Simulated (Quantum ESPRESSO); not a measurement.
Variants of one calculation on TaVCN (P1, 4 atoms in the cell)

```
CELL_PARAMETERS angstrom
      1.53489     0.88617     4.97625
     -1.53489     0.88617     4.97625
      0.00000    -1.77233     4.97625
ATOMIC_POSITIONS crystal
  Ta 0.74673 0.74462 0.74284
  V  0.25281 0.26031 0.26585
  C  0.00203 0.99426 0.98563
  N  0.49844 0.50083 0.50570
```

Base run A: Quantum ESPRESSO 7.5 with PBEsol, SSSP 1.1.2 efficiency (PBE) pseudopotentials, self-consistent single point.

Its settings: ecutwfc = 50 Ry; ecutrho = 400 Ry; occupations = smearing; smearing = cold; degauss = 0.0147 Ry; input_dft = pbesol; K_POINTS = automatic 7 7 7 0 0 0; conv_thr = 1e-10 Ry; mixing_beta = 0.5.

The starting cell comes from a database of computed structures (which also holds hypothetical and non-ambient phases and stackings), without a prior relaxation at this level. Its atoms were displaced at random from the sites of space group no. 160. Spin polarisation is off; with an odd number of electrons in the cell that forces a metal, and a magnetic state may lie lower. In the base run, with a pressure of about -10 GPa the cell is away from its equilibrium volume at this level.

ΔF is the free energy per atom less that of run A. A dash stands where there is no value to compare (another energy zero or no entropy term, no result, no spin, no clean gap, or a mesh too coarse for one). Total energies depend on the potentials, the functional and any Hubbard or dispersion term, so they are compared only between runs that share all of them.

Runs:
- B: degauss: 0.0147 Ry → 0.000734986 Ry
- C: nosym: default → true
- D: HUBBARD: default → ortho-atomic; U V-3d 6 eV [PBEsol+U]
- E: ecutrho: 400 Ry → 100 Ry
- F: K_POINTS: automatic 7 7 7 0 0 0 → automatic 5 5 5 0 0 0
- G: startingwfc: default → random

```json
[
 {"run": "A", "ΔF (meV/atom)": "0.00", "pressure (GPa)": "-9.94", "largest force (eV/Å)": "0.631", "k-points": "172"},
 {"run": "B", "ΔF (meV/atom)": "0.15", "pressure (GPa)": "-9.94", "largest force (eV/Å)": "0.632", "k-points": "172"},
 {"run": "C", "ΔF (meV/atom)": "0.00", "pressure (GPa)": "-9.94", "largest force (eV/Å)": "0.631", "k-points": "172"},
 {"run": "D", "ΔF (meV/atom)": "–", "pressure (GPa)": "-5.11", "largest force (eV/Å)": "1.379", "k-points": "172"},
 {"run": "E", "ΔF (meV/atom)": "-14.4", "pressure (GPa)": "-9.06", "largest force (eV/Å)": "0.638", "k-points": "172"},
 {"run": "F", "ΔF (meV/atom)": "-14.2", "pressure (GPa)": "-10.34", "largest force (eV/Å)": "0.646", "k-points": "63"},
 {"run": "G", "ΔF (meV/atom)": "0.00", "pressure (GPa)": "-9.94", "largest force (eV/Å)": "0.631", "k-points": "172"}
]
```

Run F against A: The free energy goes down by 14.2 meV/atom, the pressure goes from -9.94 to -10.34 GPa and the largest force goes from 0.631 to 0.646 eV/Å.

Run E against A: The free energy falls by 14.4 meV/atom, the pressure goes from -9.94 to -9.06 GPa and the largest force hardly changes (0.631 to 0.638 eV/Å). These shifts are numerical errors: an ecutrho below four times ecutwfc cuts off part of the density that the wavefunctions give, and ultrasoft potentials need more still. The lower energy is no better one.

Run B against A: The free energy stays essentially unchanged (within 1 meV/atom), the pressure stays near -9.94 GPa while the xx stress (positive for compression) goes from -9.97 to -10.46 GPa and the largest force moves little (0.631 to 0.632 eV/Å). These changes hold for the 7 7 7 mesh only: it isn't shown to be converged (the 5 5 5 mesh of run F moves the free energy by 14.2 meV/atom), and a smearing this narrow needs a denser mesh in a metal. So they don't show that the energy is insensitive to the smearing, and the shift in the xx stress may come from the mesh.
